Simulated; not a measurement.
Start from BaTiO₃ in the cubic perovskite structure (space group Pm-3m, No. 221).

```yaml
crystal:
  lattice:
    - [4.01924, 0.00000, 0.00000]
    - [0.00000, 4.01924, 0.00000]
    - [0.00000, 0.00000, 4.01924]
  atoms:
    - { symbol: Ba, position: [0.00000, 0.00000, 0.00000] }
    - { symbol: Ti, position: [0.50000, 0.50000, 0.50000] }
    - { symbol: O, position: [0.50000, 0.00000, 0.50000] }
    - { symbol: O, position: [0.00000, 0.50000, 0.50000] }
    - { symbol: O, position: [0.50000, 0.50000, 0.00000] }
```

Cartesian axes are those of the cell as printed.

The values are results of PBE, PAW, 420 eV (scalar-relativistic without spin-orbit coupling), not measurements.

Modification: tensor shear ε_xy = +1.33 % (engineering shear γ = 0.0266), atoms relaxed at fixed cell.

**Question.** Predict the stress tensor and what it implies for the stiffness.

**Answer.** Stress of the strained cell less that of the base (GPa, compression positive):
```
   0.08   -3.18    0.00
  -3.18    0.08    0.00
   0.00    0.00    0.04
```

Then −Δσ/γ with γ = 2ε = 0.0266 gives secant stiffness values (nonlinear terms included at this strain): C66 ≈ 119 GPa.

Stability against distortions was not tested. All final runs are without spin polarisation. Many cubic perovskites are stable only at high temperature; tilts and polar distortions were not tested. This is not the structure that BaTiO3 has at room temperature and ambient pressure.
